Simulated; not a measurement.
Start of a relaxation of (Ga,In)P alloy cell GaIn7P8 (zinc blende start), prepared with a machine-learned potential:

```yaml
crystal:
  lattice:
    - [11.79258, -0.00009, 0.00000]
    - [-0.00009, 11.79288, -0.00018]
    - [0.00000, -0.00018, 11.79234]
  atoms:
    - { symbol: In, position: [0.49293, 0.99771, 0.99809] }
    - { symbol: In, position: [0.74611, 0.25313, 0.99714] }
    - { symbol: In, position: [0.74955, 0.99949, 0.24940] }
    - { symbol: In, position: [0.00780, 0.99444, 0.99512] }
    - { symbol: In, position: [0.25497, 0.25029, 0.99816] }
    - { symbol: Ga, position: [0.49589, 0.50355, 0.99829] }
    - { symbol: In, position: [0.74655, 0.74691, 0.00149] }
    - { symbol: In, position: [0.25049, 0.99396, 0.24987] }
    - { symbol: In, position: [0.49679, 0.25305, 0.24656] }
    - { symbol: In, position: [0.74649, 0.50270, 0.24658] }
    - { symbol: In, position: [0.49294, 0.99449, 0.50519] }
    - { symbol: In, position: [0.74985, 0.25010, 0.50023] }
    - { symbol: In, position: [0.74976, 0.99970, 0.74998] }
    - { symbol: In, position: [0.00400, 0.50400, 0.00106] }
    - { symbol: Ga, position: [0.25180, 0.74973, 0.99601] }
    - { symbol: In, position: [0.00104, 0.25002, 0.24984] }
    - { symbol: In, position: [0.25366, 0.50573, 0.24606] }
    - { symbol: In, position: [0.49448, 0.74675, 0.24629] }
    - { symbol: In, position: [0.00748, 0.99735, 0.50218] }
    - { symbol: In, position: [0.24825, 0.24679, 0.50306] }
    - { symbol: In, position: [0.49566, 0.50408, 0.49890] }
    - { symbol: In, position: [0.74946, 0.75006, 0.49986] }
    - { symbol: Ga, position: [0.25069, 0.99414, 0.75040] }
    - { symbol: In, position: [0.49734, 0.25016, 0.75514] }
    - { symbol: In, position: [0.74634, 0.49907, 0.75344] }
    - { symbol: In, position: [0.00667, 0.75027, 0.24963] }
    - { symbol: In, position: [0.00450, 0.50357, 0.50208] }
    - { symbol: Ga, position: [0.25104, 0.75248, 0.50312] }
    - { symbol: In, position: [0.00371, 0.24677, 0.74858] }
    - { symbol: In, position: [0.25343, 0.50761, 0.75324] }
    - { symbol: In, position: [0.48918, 0.74955, 0.75229] }
    - { symbol: In, position: [0.01014, 0.75237, 0.75170] }
    - { symbol: P, position: [0.62195, 0.12387, 0.12243] }
    - { symbol: P, position: [0.87537, 0.37658, 0.12346] }
    - { symbol: P, position: [0.87785, 0.12238, 0.37738] }
    - { symbol: P, position: [0.12811, 0.12390, 0.12380] }
    - { symbol: P, position: [0.38056, 0.38350, 0.11682] }
    - { symbol: P, position: [0.61506, 0.61849, 0.11772] }
    - { symbol: P, position: [0.87725, 0.87349, 0.12348] }
    - { symbol: P, position: [0.37454, 0.12362, 0.37425] }
    - { symbol: P, position: [0.62291, 0.37684, 0.37490] }
    - { symbol: P, position: [0.87648, 0.62543, 0.37316] }
    - { symbol: P, position: [0.62132, 0.12460, 0.62601] }
    - { symbol: P, position: [0.87632, 0.37626, 0.62661] }
    - { symbol: P, position: [0.87648, 0.12417, 0.87706] }
    - { symbol: P, position: [0.13484, 0.63425, 0.11666] }
    - { symbol: P, position: [0.36652, 0.86670, 0.11706] }
    - { symbol: P, position: [0.12901, 0.37714, 0.37396] }
    - { symbol: P, position: [0.36608, 0.63443, 0.38207] }
    - { symbol: P, position: [0.62051, 0.87335, 0.37386] }
    - { symbol: P, position: [0.13464, 0.11494, 0.63409] }
    - { symbol: P, position: [0.37358, 0.37628, 0.62697] }
    - { symbol: P, position: [0.62133, 0.62735, 0.62761] }
    - { symbol: P, position: [0.87811, 0.87335, 0.62658] }
    - { symbol: P, position: [0.36605, 0.11599, 0.86680] }
    - { symbol: P, position: [0.61429, 0.38320, 0.88273] }
    - { symbol: P, position: [0.87701, 0.62725, 0.87351] }
    - { symbol: P, position: [0.13413, 0.86689, 0.38218] }
    - { symbol: P, position: [0.13503, 0.63323, 0.62030] }
    - { symbol: P, position: [0.35989, 0.87297, 0.62735] }
    - { symbol: P, position: [0.12754, 0.37641, 0.87402] }
    - { symbol: P, position: [0.37375, 0.62667, 0.88945] }
    - { symbol: P, position: [0.62176, 0.87317, 0.87411] }
    - { symbol: P, position: [0.14275, 0.87327, 0.87469] }
```

Method: PBE (plane waves to 420 eV, PAW). No spin–orbit coupling. Its k-point mesh 2×2×2 shifted by 0.5, 0.5, 0.5, Fermi–Dirac width 0.01 eV.

Held fixed: nothing of the cell; free forces relaxed under 0.03 eV/Å.

**Question.** What does it relax into, and how much energy is released?

**Answer.** The energy falls by 0.124 eV, and the end has space group P1.

```yaml
crystal:
  lattice:
    - [11.80963, 0.00041, -0.00019]
    - [0.00041, 11.79870, -0.00028]
    - [-0.00019, -0.00028, 11.80169]
  atoms:
    - { symbol: In, position: [0.49528, 0.99740, 0.99730] }
    - { symbol: In, position: [0.74710, 0.25257, 0.00005] }
    - { symbol: In, position: [0.75002, 0.99979, 0.24980] }
    - { symbol: In, position: [0.00486, 0.99755, 0.99801] }
    - { symbol: In, position: [0.25220, 0.24983, 0.99729] }
    - { symbol: Ga, position: [0.49702, 0.50237, 0.00066] }
    - { symbol: In, position: [0.74788, 0.74763, 0.99992] }
    - { symbol: In, position: [0.25016, 0.99544, 0.24996] }
    - { symbol: In, position: [0.49967, 0.25242, 0.24739] }
    - { symbol: In, position: [0.74756, 0.50016, 0.24757] }
    - { symbol: In, position: [0.49544, 0.99778, 0.50198] }
    - { symbol: In, position: [0.75023, 0.25011, 0.50030] }
    - { symbol: In, position: [0.75001, 0.00020, 0.75013] }
    - { symbol: In, position: [0.00269, 0.50279, 0.99962] }
    - { symbol: Ga, position: [0.25310, 0.74993, 0.99786] }
    - { symbol: In, position: [0.00057, 0.25004, 0.25009] }
    - { symbol: In, position: [0.25222, 0.50517, 0.24787] }
    - { symbol: In, position: [0.49516, 0.74789, 0.24815] }
    - { symbol: In, position: [0.00472, 0.99730, 0.50275] }
    - { symbol: In, position: [0.25008, 0.24728, 0.50231] }
    - { symbol: In, position: [0.49721, 0.50280, 0.50031] }
    - { symbol: In, position: [0.74968, 0.74996, 0.49966] }
    - { symbol: Ga, position: [0.25032, 0.99450, 0.75024] }
    - { symbol: In, position: [0.49727, 0.25000, 0.75227] }
    - { symbol: In, position: [0.74753, 0.50014, 0.75239] }
    - { symbol: In, position: [0.00465, 0.75009, 0.24964] }
    - { symbol: In, position: [0.00251, 0.50212, 0.49968] }
    - { symbol: Ga, position: [0.24966, 0.75230, 0.50294] }
    - { symbol: In, position: [0.00229, 0.24750, 0.75021] }
    - { symbol: In, position: [0.25230, 0.50468, 0.75218] }
    - { symbol: In, position: [0.49366, 0.74998, 0.75229] }
    - { symbol: In, position: [0.00690, 0.75206, 0.74999] }
    - { symbol: P, position: [0.62243, 0.12332, 0.12320] }
    - { symbol: P, position: [0.87627, 0.37633, 0.12429] }
    - { symbol: P, position: [0.87750, 0.12326, 0.37674] }
    - { symbol: P, position: [0.12698, 0.12485, 0.12550] }
    - { symbol: P, position: [0.38050, 0.38217, 0.11799] }
    - { symbol: P, position: [0.61654, 0.61867, 0.11913] }
    - { symbol: P, position: [0.87621, 0.87378, 0.12439] }
    - { symbol: P, position: [0.37491, 0.12488, 0.37267] }
    - { symbol: P, position: [0.62361, 0.37633, 0.37561] }
    - { symbol: P, position: [0.87513, 0.62507, 0.37253] }
    - { symbol: P, position: [0.62329, 0.12509, 0.62571] }
    - { symbol: P, position: [0.87632, 0.37558, 0.62629] }
    - { symbol: P, position: [0.87497, 0.12503, 0.87634] }
    - { symbol: P, position: [0.13269, 0.63354, 0.11657] }
    - { symbol: P, position: [0.36806, 0.86796, 0.11796] }
    - { symbol: P, position: [0.12752, 0.37550, 0.37396] }
    - { symbol: P, position: [0.36743, 0.63362, 0.38335] }
    - { symbol: P, position: [0.62221, 0.87394, 0.37377] }
    - { symbol: P, position: [0.13254, 0.11623, 0.63355] }
    - { symbol: P, position: [0.37417, 0.37612, 0.62609] }
    - { symbol: P, position: [0.62276, 0.62662, 0.62653] }
    - { symbol: P, position: [0.87598, 0.87428, 0.62621] }
    - { symbol: P, position: [0.36765, 0.11656, 0.86675] }
    - { symbol: P, position: [0.61511, 0.38240, 0.88198] }
    - { symbol: P, position: [0.87719, 0.62661, 0.87338] }
    - { symbol: P, position: [0.13222, 0.86791, 0.38215] }
    - { symbol: P, position: [0.13308, 0.63154, 0.61922] }
    - { symbol: P, position: [0.36212, 0.87369, 0.62614] }
    - { symbol: P, position: [0.12572, 0.37627, 0.87370] }
    - { symbol: P, position: [0.37500, 0.62532, 0.88821] }
    - { symbol: P, position: [0.62398, 0.87441, 0.87392] }
    - { symbol: P, position: [0.13998, 0.87334, 0.87538] }
```
